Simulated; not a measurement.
**Response to strain in SiC**

Start from SiC in the zinc blende structure (space group F-43m, No. 216; a = 4.356 Å).

Strains are applied to the cell and any free atomic positions relax.

Calculations: r2SCAN, PAW, 500 eV (no spin-orbit coupling).

Candidates:
(a) isotropic strain +3.00 %
(b) isotropic strain +2.50 %
(c) isotropic strain +0.50 %
(d) isotropic strain +1.00 %
(e) isotropic strain +2.00 %

Notes on the quantities. energy relative to the base: free energy F.

Question: Order them by energy relative to the base, lowest first.

Answer: (c) isotropic strain +0.50 % (+1.6 meV/atom), (d) isotropic strain +1.00 % (+6.4 meV/atom), (e) isotropic strain +2.00 % (+25 meV/atom), (b) isotropic strain +2.50 % (+38 meV/atom), (a) isotropic strain +3.00 % (+54 meV/atom)

Stability against distortions was not tested.
